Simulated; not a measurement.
Some atoms of an NVE trajectory of InSb (zinc blende), cell In32Sb32, with the crystal as the starting point, held near 2 GPa [in the run: it stayed crystalline; mean temperature 278 K (target 300 K); density 5.53 g/cm³, volume +4 % from the start crystal's]; time step 4.0 fs, velocity Verlet. All values below come from PBE (plane waves, PAW). On the run's last frame a denser k-mesh moved the forces by 0.042 eV/Å rms, the static pressure by -0.73 GPa and the free energy by -71 meV/atom, which is about how far such values are converged.

| atom | mass (u) | x y z (Å) | v (Å/fs) | F (eV/Å) |
|---|---|---|---|---|
| In3 | 114.818 | 3.16594 0.00835 3.38718 | -0.000976 -0.000022 0.001527 | 0.4056 -0.2020 -0.2953 |
| In9 | 114.818 | 0.18446 -0.16879 6.33007 | -0.001186 0.000712 -0.001273 | -0.2917 0.6003 0.3105 |
| In11 | 114.818 | 3.18363 -0.13459 9.81297 | -0.003159 0.000859 0.001017 | -0.1813 0.4550 0.2722 |
| In20 | 114.818 | 3.44754 9.85758 -0.25463 | 0.001417 0.000600 -0.000474 | -0.4032 -0.3836 0.0433 |
| In41 | 114.818 | 6.68132 0.09466 6.71196 | -0.003039 0.001620 0.001410 | -0.4878 -0.7047 -0.1545 |
| In50 | 114.818 | 6.63799 9.95809 3.00447 | 0.000113 0.001693 0.000176 | -0.5119 0.1263 0.5562 |

**Question.** Give their positions one step later.

**Answer.** x' = x + vΔt + FΔt²/(2m), with 1 eV/(Å·u) = 0.0096485 Å/fs².
```tsv
atom	x' y' z' (Å)
In3	3.16231 0.00813 3.39309
In9	0.17952 -0.16554 6.32518
In11	3.17087 -0.13085 9.81722
In20	3.45293 9.85972 -0.25649
In41	6.66883 0.10066 6.71750
In50	6.63810 9.96494 3.00554
```
